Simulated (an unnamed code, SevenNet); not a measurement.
**How the lattice parameter a of rock-salt LaS moves with the method**

No measured value is used here.

```
level (code)           value (Å)
---------------------  ---------
SevenNet-0 (SevenNet)      5.877
LDA (unnamed code)                   …
PBE (unnamed code)               5.883
PBEsol+SOC (unnamed code)        5.805
PBE-D3(BJ) (unnamed code)        5.818
PBE-D4 (unnamed code)                …
rVV10 (unnamed code)                 …
r²SCAN (unnamed code)            5.889
r²SCAN+SOC (unnamed code)        5.888
r²SCAN+rVV10 (unnamed code)          …
HSE06 (unnamed code)             5.859
PBE0 (unnamed code)              5.859
```

What belongs in the gaps?


- LDA (unnamed code), value (Å): 5.768
- PBE-D4 (unnamed code), value (Å): 5.824
- rVV10 (unnamed code), value (Å): 5.923
- r²SCAN+rVV10 (unnamed code), value (Å): 5.867

SevenNet-0, LDA, PBE, PBEsol+SOC, PBE-D3(BJ), PBE-D4, rVV10, r²SCAN, r²SCAN+SOC, r²SCAN+rVV10, HSE06, PBE0: the relaxation could not lower the start's symmetry, so the cell can be a saddle point above a distorted one. Cutoffs and k meshes differ between the levels. The unnamed code's density-functional and Hartree–Fock values are scalar-relativistic unless marked +SOC, with PAW data made under PBE.

Machine-learned potentials (SevenNet-0) are trained on DFT data, which may include these solids.
